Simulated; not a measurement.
The structure below was relaxed with r2SCAN+rVV10 (plane waves to 500 eV, PAW, without spin-orbit coupling).

Space group P-6m2 (No. 187); a = 3.537 Å, b = 3.537 Å, c = 7.831 Å, α = 90.00°, β = 90.00°, γ = 120.00°

| atom | site | symmetry | x | y | z |
|---|---|---|---|---|---|
| Te | 2h | 3m. | 0.3333 | 0.6667 | 0.2707 |
| Mo | 1f | -6m2 | 0.6667 | 0.3333 | 0.5000 |

Q: Write out a cell with all atoms.

A: 
```
MoTe2
1.0
    3.53718     0.00000     0.00000
   -1.76859     3.06328     0.00000
    0.00000     0.00000     7.83123
Te Mo
2 1
Direct
  0.33333   0.66667   0.27065
  0.33333   0.66667   0.72935
  0.66667   0.33333   0.50000
```
This is the conventional cell.

Whether these cells are dynamically stable was not tested. The cell was made from MoTe2 in the 2H-MoS2 type structure (space group P6_3/mmc, No. 194; layered, stacked along the Cartesian z axis) by this change: the layers are restacked (one layer a cell, next layer not shifted, start P-6m2; a/√3 is a third of the long diagonal of a hexagonal layer's cell, and shifts in brackets are in units of the in-plane vectors) and relaxed.

The program is an electronic-structure code.
